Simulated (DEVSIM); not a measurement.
Device: Schottky contact on p-type In0.49Ga0.51P, at 300 K.

```tsv
layer (left to right)	material	thickness (μm)	Na (cm⁻³)	τn (s)	τp (s)
1	In0.49Ga0.51P	10.0	8.1e16	6.6e-9	6.6e-9
2	In0.49Ga0.51P	17.0	8.5e17	6.6e-9	6.6e-9
```

Left contact: Schottky, work function 4.9 eV, emission velocity 3e6 cm/s. Right contact: ohmic. Voltage is applied to the left contact. Recombination: SRH at mid-gap, Auger. Mobility is μmin + (μ − μmin)/(1 + (N/Nref)^α).

Constants are typed, rounded textbook-type inputs, not results; the design itself was drawn at random and stands for no fabricated device. Values at 300 K.

```tsv
parameter	In0.49Ga0.51P
gap (eV)	1.89
affinity (eV)	4
permittivity	11.8
Nc (cm⁻³)	9e17
Nv (cm⁻³)	1.3e19
μn (cm²/Vs)	1500
μp (cm²/Vs)	80
μn,min	400
μp,min	15
Nref,n	2e16
Nref,p	1.5e17
αn	0.7
αp	0.8
Cn (cm⁶/s)	3e-30
Cp (cm⁶/s)	3e-30
```

DEVSIM, 1D drift-diffusion, Boltzmann statistics, complete ionisation; no tunnelling, impact ionisation, image-force lowering or self-heating. Metal contacts follow the ideal Schottky-Mott rule: no Fermi-level pinning, no interface dipoles.

### Question
Tabulate band edges, carrier densities and field at zero bias.

### Answer
Energies count from the Fermi level of the right contact; mesh points crowd at the junctions.

```tsv
x (μm)	Ec (eV)	Ev (eV)	n (cm⁻³)	p (cm⁻³)	field (V/cm)
0.000	0.900	-0.990	680	300	140000
0.03982	1.374	-0.516	< 1e2	2.8e10	94000
0.1454	1.756	-0.133	< 1e2	7.4e16	1500
0.4253	1.759	-0.131	< 1e2	8.1e16	≈ 0
1.625	1.759	-0.131	< 1e2	8.1e16	≈ 0
4.347	1.759	-0.131	< 1e2	8.1e16	≈ 0
7.883	1.759	-0.131	< 1e2	8.1e16	≈ 0
9.441	1.759	-0.131	< 1e2	8.1e16	≈ 0
9.804	1.759	-0.131	< 1e2	8.1e16	≈ 0
9.941	1.759	-0.131	< 1e2	8.3e16	380
9.993	1.781	-0.109	< 1e2	1.9e17	18000
10.04	1.819	-0.071	< 1e2	8.5e17	≈ 0
10.15	1.819	-0.071	< 1e2	8.5e17	≈ 0
10.45	1.819	-0.071	< 1e2	8.5e17	≈ 0
11.70	1.819	-0.071	< 1e2	8.5e17	≈ 0
14.57	1.819	-0.071	< 1e2	8.5e17	≈ 0
21.11	1.819	-0.071	< 1e2	8.5e17	≈ 0
24.80	1.819	-0.071	< 1e2	8.5e17	≈ 0
26.42	1.819	-0.071	< 1e2	8.5e17	≈ 0
26.80	1.819	-0.071	< 1e2	8.5e17	≈ 0
26.94	1.819	-0.071	< 1e2	8.5e17	≈ 0
27.00	1.819	-0.071	< 1e2	8.5e17	≈ 0
```
